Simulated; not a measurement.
A structure of (V,Cr)2AlC alloy cell Al4CrV7C4 (211 MAX phase start) off equilibrium:

```yaml
crystal:
  lattice:
    - [2.91812, 0.00000, 0.00000]
    - [0.00000, 5.05377, -0.00041]
    - [0.00000, -0.00108, 12.95147]
  atoms:
    - { symbol: V, position: [0.00000, 0.33310, 0.08748] }
    - { symbol: V, position: [0.50000, 0.83358, 0.08727] }
    - { symbol: V, position: [0.50000, 0.16657, 0.91527] }
    - { symbol: V, position: [0.00000, 0.66624, 0.91538] }
    - { symbol: V, position: [0.50000, 0.16598, 0.58301] }
    - { symbol: V, position: [0.00000, 0.66650, 0.58294] }
    - { symbol: Cr, position: [0.00000, 0.33404, 0.41759] }
    - { symbol: V, position: [0.50000, 0.83118, 0.41349] }
    - { symbol: Al, position: [0.00000, 0.33388, 0.74885] }
    - { symbol: Al, position: [0.50000, 0.83342, 0.74833] }
    - { symbol: Al, position: [0.50000, 0.17032, 0.25270] }
    - { symbol: Al, position: [0.00000, 0.66681, 0.25072] }
    - { symbol: C, position: [0.00000, 0.99987, 0.00129] }
    - { symbol: C, position: [0.50000, 0.49987, 0.00143] }
    - { symbol: C, position: [0.00000, 0.00248, 0.49657] }
    - { symbol: C, position: [0.50000, 0.49616, 0.49768] }
```

The numbers are results of PBE (plane waves to 420 eV, PAW), not measurements. No spin–orbit coupling; the runs are not spin-polarised. Its k-point mesh 10×6×3, Fermi–Dirac width 0.05 eV.

### Question
What forces act on the atoms (eV/Å, in the order given), and what is the pressure?

### Answer
```json
[
 {"atom": "V1", "Fx": "0.000", "Fy": "-0.010", "Fz": "-0.329"},
 {"atom": "V2", "Fx": "0.000", "Fy": "0.008", "Fz": "-0.033"},
 {"atom": "V3", "Fx": "0.000", "Fy": "0.007", "Fz": "0.027"},
 {"atom": "V4", "Fx": "0.000", "Fy": "0.024", "Fz": "0.008"},
 {"atom": "V5", "Fx": "0.000", "Fy": "-0.087", "Fz": "-0.022"},
 {"atom": "V6", "Fx": "0.000", "Fy": "0.076", "Fz": "0.001"},
 {"atom": "Cr7", "Fx": "0.000", "Fy": "-0.065", "Fz": "-0.343"},
 {"atom": "V8", "Fx": "0.000", "Fy": "0.089", "Fz": "0.082"},
 {"atom": "Al9", "Fx": "0.000", "Fy": "-0.016", "Fz": "0.048"},
 {"atom": "Al10", "Fx": "0.000", "Fy": "-0.006", "Fz": "0.107"},
 {"atom": "Al11", "Fx": "0.000", "Fy": "0.076", "Fz": "0.165"},
 {"atom": "Al12", "Fx": "0.000", "Fy": "-0.135", "Fz": "0.141"},
 {"atom": "C13", "Fx": "0.000", "Fy": "0.010", "Fz": "-0.038"},
 {"atom": "C14", "Fx": "0.000", "Fy": "-0.004", "Fz": "-0.010"},
 {"atom": "C15", "Fx": "0.000", "Fy": "-0.252", "Fz": "0.245"},
 {"atom": "C16", "Fx": "0.000", "Fy": "0.286", "Fz": "-0.047"}
]
```

Pressure: -0.61 GPa.
